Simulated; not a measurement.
# GaAs, response to strain

Take GaAs in the zinc blende structure (space group F-43m, No. 216; a = 5.666 Å) as the base. Axes: x, y, z lie along the cube axes.

Strains are applied to the cell and any free atomic positions relax; under biaxial strain the out-of-plane vector relaxes too.

Method: r2SCAN (plane waves to 500 eV, PAW, no SOC), earlier PAW set.

Notes on the quantities. pressure: mean of the normal stresses, compression positive; electron mass: principal values.

```tsv
change	volume per atom	pressure	electron mass	gap character
base	22.73 Å³	0.00 GPa	0.051 mₑ (at Γ)	direct at Γ
biaxial strain −2.23 %, plane normal [001], relaxed out of plane	22.14 Å³	2.02 GPa	0.058, 0.058, 0.064 mₑ (at Γ)	direct at Γ
biaxial strain −0.84 %, plane normal [001], relaxed out of plane	22.51 Å³	0.72 GPa	0.054, 0.054, 0.056 mₑ (at Γ)	direct at Γ
biaxial strain +0.44 %, plane normal [001], relaxed out of plane	22.85 Å³	-0.36 GPa	0.049 mₑ (at Γ)	direct at Γ
biaxial strain +2.50 %, plane normal [001], relaxed out of plane	23.37 Å³	-1.90 GPa	0.034, 0.043, 0.043 mₑ (at Γ)	direct at Γ
biaxial strain +2.07 %, plane normal [110], relaxed out of plane	(withheld)	(withheld)	(withheld)	direct at Γ
isotropic strain −0.91 %	22.12 Å³	2.12 GPa	0.061 mₑ (at Γ)	direct at Γ
uniaxial strain ε_xx = −5.52 %	21.48 Å³	4.61 GPa	0.21, 0.21, 0.87 mₑ (off the special points)	indirect, Γ → Γ–M (80 % along)
uniaxial strain ε_xx = −1.08 %	22.49 Å³	0.81 GPa	0.055 mₑ (at Γ)	direct at Γ
uniaxial strain ε_zz = +2.59 %	23.32 Å³	-1.75 GPa	0.040, 0.040, 0.045 mₑ (at Γ)	direct at Γ
```

Task: Fill in the withheld entries from the trend.

Result: 
- biaxial strain +2.07 %, plane normal [110], relaxed out of plane, volume per atom: 23.46 Å³
- biaxial strain +2.07 %, plane normal [110], relaxed out of plane, pressure: -2.11 GPa
- biaxial strain +2.07 %, plane normal [110], relaxed out of plane, electron mass: 0.037, 0.038, 0.041 mₑ (at Γ)

A biaxial case was relaxed in a doubled cell and then solved in the primitive one. Effective masses come from finite differences of ±0.01 Å⁻¹. One number stands for values within 4 % of each other. Stability against distortions was not tested. Labels are those of the standard path for the cell's own space group.

The program is a first-principles code.
